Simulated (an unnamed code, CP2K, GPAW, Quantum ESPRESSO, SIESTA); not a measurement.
**One structure in several programs: RuSi (P2_13, 8 atoms in the cell)**

Self-consistent single point.

```yaml
crystal:
  lattice:
    - [4.59613, 0.00000, 0.00000]
    - [0.00000, 4.59613, 0.00000]
    - [0.00000, 0.00000, 4.59613]
  atoms:
    - { symbol: Si, position: [0.16200, 0.33800, 0.66200] }
    - { symbol: Si, position: [0.66200, 0.16200, 0.33800] }
    - { symbol: Si, position: [0.83800, 0.83800, 0.83800] }
    - { symbol: Si, position: [0.33800, 0.66200, 0.16200] }
    - { symbol: Ru, position: [0.87200, 0.62800, 0.37200] }
    - { symbol: Ru, position: [0.37200, 0.87200, 0.62800] }
    - { symbol: Ru, position: [0.12800, 0.12800, 0.12800] }
    - { symbol: Ru, position: [0.62800, 0.37200, 0.87200] }
```

Shared settings, as the unnamed code writes them: kpoints.mp_grid.grid = 7 7 7; scf.occupations.method = fermi_dirac; scf.occupations.width = 0.0037 Ry. Potentials and cutoffs stand in the table.

| code | model | pressure (GPa) | largest force (eV/Å) | gap on the mesh (eV) | cutoff |
|---|---|---|---|---|---|
| CP2K | PBEsol, GPW, DZVP-MOLOPT-SR-GTH basis, GTH-PBE potentials (GTH_POTENTIALS) | 22.35 | 0.800 | 0.292 | grid 500 Ry |
| Quantum ESPRESSO | PBEsol, GBRV 1.5 ultrasoft (PBESOL) pseudopotentials | 19.36 | 0.753 | 0.274 | 40 Ry |
| GPAW | PBEsol, GPAW PAW datasets PBEsol (made by gpaw-setup) | 20.81 | 0.851 | 0.265 | 550 eV |
| unnamed code | PBEsol, default PAW files made with PBE | 19.58 | 0.753 | 0.275 | 30.9 Ry |
| SIESTA | GGA PBEsol, numerical atomic orbitals DZP, PseudoDojo PBEsol standard norm-conserving potentials (rewritten from UPF to PSML) | 20.13 | 0.950 | 0.263 | grid 400 Ry |

Size of the force on each atom (eV/Å): Sizes of forces hide their directions.

```tsv
code	Si1	Si2	Si3	Si4	Ru5	Ru6	Ru7	Ru8
CP2K	0.166	0.166	0.166	0.166	0.800	0.800	0.800	0.800
Quantum ESPRESSO	0.200	0.200	0.200	0.200	0.753	0.753	0.753	0.753
GPAW	0.205	0.205	0.205	0.205	0.851	0.851	0.851	0.851
unnamed code	0.200	0.200	0.200	0.200	0.753	0.753	0.753	0.753
SIESTA	0.202	0.202	0.202	0.202	0.950	0.950	0.950	0.950
```

Gaps are read on the mesh.

On the unnamed code's run: spin polarisation is off.

The spread over the programs that give each value: pressure within 2.99 GPa; largest force within 0.197 eV/Å; gap on the mesh within 0.029 eV.

CP2K and SIESTA use small atom-centred bases, whose incompleteness enters pressures, forces and empty levels differently from a plane-wave cutoff. The unnamed code's pressure is given at a fixed set of plane waves, as the other plane-wave codes print theirs; with its correction for the finite basis it is 19.64 GPa. In the pressure, CP2K (by 2.77) and GPAW (by 1.23) lie more than 1 GPa from the median of the plane-wave programs. In the force vectors, GPAW (by 0.098) and SIESTA (by 0.197) lie more than 0.08 eV/Å from the median of the plane-wave programs.

The starting cell has typed, rounded lattice constants, without a prior relaxation at this level. Its lattice was rescaled by a random factor within 2.5 % of one.

Keys are those of the unnamed code.
